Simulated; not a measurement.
An input (DFT with r2SCAN, PAW potentials and a 500 eV plane-wave cutoff, scalar-relativistic without spin-orbit coupling):

Input:
```yaml
crystal:
  lattice:
    - [2.7542520455, 0.0068607431, 0.0414335074]
    - [-1.371184445, 2.331027203, -0.0084840935]
    - [0.0672961886, 0.0229418825, 4.361142611]
  atoms:
    - { symbol: Be, position: [0.6666666667, 0.3333333333, 0.0014488758] }
    - { symbol: Be, position: [0.3333333333, 0.6666666667, 0.5014488758] }
    - { symbol: O, position: [0.6666666667, 0.3333333333, 0.6237511242] }
    - { symbol: O, position: [0.3333333333, 0.6666666667, 0.1237511242] }
basis: { ecutwfc: 500, ecutrho_ratio: 4, xc_grid: 4, fft_grid_basis: typed }
kpoints: { mp_grid: { grid: [14, 14, 8] } }
hamiltonian:
  xc: r2scan
  dispersion: none
  pseudopotentials: { kind: paw }
scf: { occupations: { method: fermi_dirac, width: 0.05 }, convergence: { dr2_threshold: 0.0000000004 } }
relax: { f_tol: 0.005, max_steps: 50 }
output: { forces: true, stress: true }
checkpoint: { write: state.ck, write_every: 1000 }
```

Problem. Which symmetry and how many k-points will the program report, and about how many plane waves at Γ?

Solution. Space group P1 (ITA 1) with 1 operations, k-points 788 of 1568, and 697 plane waves at Γ.

Problem. And the final pressure?

Solution. -4.91 GPa (compression positive).

The cells carry an imposed strain or load. Whether these cells are dynamically stable was not tested. The cell was made from BeO in the wurtzite structure (space group P6_3mc, No. 186) by this change: strain tensor (xx, yy, zz, yz, xz, xy) = (+2.37, +0.19, −0.20, +0.53, +1.54, +0.26) %.
